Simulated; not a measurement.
The reference is SnTe in the rock salt structure (space group Fm-3m, No. 225).

```yaml
crystal:
  lattice:
    - [0.00000, 3.20463, 3.20463]
    - [3.20463, 0.00000, 3.20463]
    - [3.20463, 3.20463, 0.00000]
  atoms:
    - { symbol: Sn, position: [0.00000, 0.00000, 0.00000] }
    - { symbol: Te, position: [0.50000, 0.50000, 0.50000] }
```

Cartesian axes are those of the cell as printed.

All numbers come from an electronic-structure code, PBE, PAW, cutoff 420 eV, without spin-orbit coupling.

Now apply this change: uniaxial strain ε_zz = +2.00 %, all other strain components held at zero; the atoms relax in the strained cell.

Predict the stress tensor and what it implies for the stiffness.

Stress of the strained cell less that of the base (GPa, compression positive):
```
  -0.07    0.00    0.00
   0.00   -0.07    0.00
   0.00    0.00   -2.02
```

Then −Δσ_ii/ε with ε = 0.0200 gives secant stiffness values (nonlinear terms included at this strain): C33 ≈ 101 GPa.

As a check, the harmonic strain energy −½ V₀ Δσ:ε is 4.2 meV/atom; the computed energy rise is 4.3 meV/atom.

No phonon test of stability was made.
